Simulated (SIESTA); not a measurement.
SIESTA is run on a hypothetical neutral PbCl3 framework (P6_3/mmc, 16 atoms in the cell), a hexagonal perovskite APbCl3 with its A-site cations left out, and the run fails. The aim is a self-consistent single point with DFT, LDA PW92, numerical atomic orbitals DZP, PseudoDojo LDA standard norm-conserving potentials (rewritten from UPF to PSML).

Input as run:

```
# files in the folder: Pb.psml Cl.psml (PseudoDojo LDA standard)
SystemName  PbCl3
SystemLabel pbcl3

NumberOfAtoms                16
NumberOfSpecies              2
%block ChemicalSpeciesLabel
  1 82 Pb
  2 17 Cl
%endblock ChemicalSpeciesLabel
LatticeConstant              1.0 Ang
%block LatticeVectors
     8.373200000    0.000000000    0.000000000
    -4.186600000    7.251404000    0.000000000
     0.000000000    0.000000000   13.980800000
%endblock LatticeVectors
AtomicCoordinatesFormat      Bohr
%block AtomicCoordinatesAndAtomicSpecies
    -0.000007912    9.135449620   10.266238137  1
     7.911535305    4.567717959   23.476179639  1
    -0.000007912    9.135449620    2.943703364  1
     7.911535305    4.567717959   16.153644866  1
    -3.418570987   11.109157956    6.604970751  2
     4.492956407    2.594009623   19.814912252  2
    -0.000000000    5.188019245    6.604970751  2
    11.330098380    2.594009623   19.814912252  2
     3.418570987   11.109157956    6.604970751  2
     7.911527393    8.515148334   19.814912252  2
     7.911527393    0.000000000   13.209941502  2
     3.955763697    6.851583790    0.000000000  2
    -3.955763697    6.851583790   13.209941502  2
     7.911527393    0.000000000    0.000000000  2
     3.955763697    6.851583790   13.209941502  2
    -3.955763697    6.851583790    0.000000000  2
%endblock AtomicCoordinatesAndAtomicSpecies

XC.functional                LDA
XC.authors                   PW92
PAO.BasisSize                DZP
PAO.EnergyShift              0.01 Ry
MeshCutoff                   400 Ry
%block kgrid.MonkhorstPack
    2   0   0  0.0
    0   2   0  0.0
    0   0   1  0.0
%endblock kgrid.MonkhorstPack
OccupationFunction           FD
ElectronicTemperature        50.0 meV

MaxSCFIterations             4
SCF.Mixer.Method             Broyden
SCF.Mixer.Weight             0.2
SCF.Mixer.History            6
SCF.DM.Tolerance             1.0E-05
Diag.ParallelOverK           true
WriteForces                  true
```

The program printed (abridged):

```
        iscf     Eharris(eV)        E_KS(eV)     FreeEng(eV)     dDmax    Ef(eV) dHmax(eV)
   scf:    1   -13009.275266   -12993.902209   -12993.914486  0.454402 -5.984942  7.469318
   scf:    2   -12999.560011   -12997.034660   -12997.055488  0.055180 -6.252427  4.544667
   scf:    3   -12998.890815   -12998.332305   -12998.370644  0.074347 -6.652713  0.800607
   scf:    4   -12998.490181   -12998.448916   -12998.512119  0.046045 -6.872435  0.300019
SCF_NOT_CONV: SCF did not converge in maximum number of steps (required).
SCF_NOT_CONV: SCF did not converge in maximum number of steps (required).
Geom step, scf iteration, dDmax, dHmax:    0     4      0.046045     0.022051
Geom step, scf iteration, dDmax, dHmax:    0     4      0.046045     0.022051

ABNORMAL_TERMINATION
ABNORMAL_TERMINATION
Stopping Program from Node:    0
Stopping Program from Node:    0
```

**Question.** What caused this, and what should be changed?

**Answer.** The fault is an iteration limit that is too low. The loop is cut before its threshold is met, so whatever is printed at the end is not self-consistent. To fix it, raise the limit, or leave it to the default. The run ended unconverged after 4 iterations.

The sound input it was made from differs as follows (other fixes are possible):
```diff
-MaxSCFIterations             4
+MaxSCFIterations             150
```

With that input, the run converged in 16 iterations: free energy E − TS -12998.5300 eV; top of the valence band (on the code's own zero) -7.06 eV; gap on the k-point mesh 0.27 eV; pressure -4.34 GPa; largest force (vector length) 1.181 eV/Å (DFT, LDA PW92, numerical atomic orbitals DZP, PseudoDojo LDA standard norm-conserving potentials (rewritten from UPF to PSML)).

On the sound input: the starting cell comes from a database of published, mostly measured structures (it also holds non-ambient and calculated ones), without a prior relaxation at this level. The A-site cations are missing from it, and the cell is run neutral, so the framework lacks the electrons they would give. The gap, pressure and forces are therefore not those of the real compound. Spin-orbit coupling is off. Values carry the incompleteness of an atom-centred basis. With a pressure of about -4 GPa the cell is away from its equilibrium volume at this level. Forces in this geometry exceed 1 eV/Å.
